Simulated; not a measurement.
Band structure of the (001) slab of AlAs (cut from a parent of space group no. 216; 8 atoms in the cell).

```
AlAs
1.0
    4.10932     0.00000     0.00000
   -4.10932     4.10932     0.00000
    0.00000     0.00000    19.93270
Al As
4 4
Direct
  0.00000   0.00000   0.46441
  0.00000   0.50000   0.32203
  0.00000   0.00000   0.74916
  0.00000   0.50000   0.60678
  0.50000   0.50000   0.25084
  0.50000   0.00000   0.39322
  0.50000   0.50000   0.53559
  0.50000   0.00000   0.67797
```

Method of the run: PBEsol with spin-orbit coupling, PAW files made with PBE (plane waves).

Settings: kpoints.mp_grid.grid = 6 6 1; hamiltonian.xc = pbesol; hamiltonian.pseudopotentials = {kind: paw_fr}; magnetization.noncollinear = true; magnetization.spin_orbit = true; scf.occupations.method = fermi_dirac; scf.occupations.width = 0.1 eV; kpoints.band_path.path = [[0.5, 0.0, 0.0], [0.0, 0.0, 0.0], [0.0, 0.5, 0.0], [0.5, 0.0, 0.0]]; kpoints.band_path.npoints = 10; efield.axis = 3; efield.dipole_correction = true.

The starting cell comes from a database of computed structures (which also holds hypothetical and non-ambient phases and stackings), without a prior relaxation at this level. The slab is cut from that crystal, and its faces are unrelaxed. Its lattice was rescaled in the plane by a random factor within 2.5 % of one.

Levels in eV from the Fermi level, bands 69 to 76:
```csv
point,69,70,71,72,73,74,75,76
M,-0.73,-0.73,-0.59,-0.59,-0.01,-0.01,0.03,0.03
Γ,-0.25,-0.25,0.13,0.13,1.02,1.02,1.14,1.14
X,-0.41,-0.41,-0.29,-0.29,0.28,0.28,0.41,0.41
```

Bands cross the Fermi level along this path, so the cell is metallic at this level.

The net moment of the cell came out as 0.00 μB.

Keys are those of the program.
